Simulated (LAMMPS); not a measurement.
LAMMPS 22 Jul 2025, classical MD, Vashishta (SiC.vashishta): SiC, 5832 atoms.

```json
{
 "task": "MD, nve",
 "potential": "Vashishta, SiC.vashishta",
 "copies_of_the_repeat_unit": "9×9×9",
 "shape (slab and sphere leave vacuum in the box)": "bulk",
 "steps": "2000",
 "timestep": "1 fs",
 "thermo": "50",
 "newton": "on (default)",
 "atom_modify sort (bins of 2 Å where set)": "1000 (default)",
 "comm_style": "brick (default)",
 "box": "39.2 × 39.2 × 39.2 Å",
 "start": "generated zinc blende lattice, warmed in an untimed run"
}
```

All runs start from one configuration, warmed at this fixed volume for 1000 steps under a thermostat at 300 K. The run at a skin of 2 Å has a mean temperature of 300 K and a mean pressure of 1.6 GPa.

Each setting ran once; only counts and results are compared.

With neigh_modify every 1 delay 0 check yes, skins of 0.1, 0.3, 0.5, 1, 1.5, 2, 3 Å were run. Further schedules:
- skin 2 Å, every 10 delay 0 check yes
- skin 0.3 Å, every 20 delay 0 check no
- skin 0.3 Å, every 1 delay 10 check yes
- skin 1 Å, every 20 delay 0 check no
- skin 1 Å, every 100 delay 0 check no
- skin 2 Å, every 1 delay 10 check yes
- skin 1 Å, every 1 delay 10 check yes

A schedule rebuilds too seldom if it shows a dangerous build, rebuilds less often than the check at every step does at that skin, or fails.

Q: How often does the distance check rebuild the lists at each skin, and which schedules rebuild too seldom?

A: With the check at every step the rebuilds are 667 at 0.1 Å, 235 at 0.3 Å, 115 at 0.5 Å, 0 at 1 Å, 0 at 1.5 Å, 0 at 2 Å, 0 at 3 Å. Too seldom: skin 0.3 Å, every 20 delay 0 check no; skin 0.3 Å, every 1 delay 10 check yes.

```
setting                                 rebuilds  dangerous builds  list entries an atom  change of the total energy (meV/atom)
--------------------------------------  --------  ----------------  --------------------  -------------------------------------
skin 0.1 Å, every 1 delay 0 check yes        667                 —                   158                                +0.0020
skin 0.3 Å, every 1 delay 0 check yes        235                 —                   166                                +0.0020
skin 0.5 Å, every 1 delay 0 check yes        115                 —                   186                                +0.0020
skin 1 Å, every 1 delay 0 check yes            0                 —                   251                                +0.0020
skin 1.5 Å, every 1 delay 0 check yes          0                 —                   281                                +0.0020
skin 2 Å, every 1 delay 0 check yes            0                 —                   328                                +0.0020
skin 3 Å, every 1 delay 0 check yes            0                 —                   445                                +0.0020
skin 2 Å, every 10 delay 0 check yes           0                 0                   328                                +0.0020
skin 0.3 Å, every 20 delay 0 check no        100       not counted                   166                                +0.0021
skin 0.3 Å, every 1 delay 10 check yes       200               200                   166                                +0.0020
skin 1 Å, every 20 delay 0 check no          100       not counted                   251                                +0.0020
skin 1 Å, every 100 delay 0 check no          20       not counted                   251                                +0.0020
skin 2 Å, every 1 delay 10 check yes           0                 0                   328                                +0.0020
skin 1 Å, every 1 delay 10 check yes           0                 0                   251                                +0.0020
```

Where the energy changes as in the checked runs, the late rebuilds cost nothing that shows in this run. List entries are as LAMMPS prints them (Ave neighs/atom).
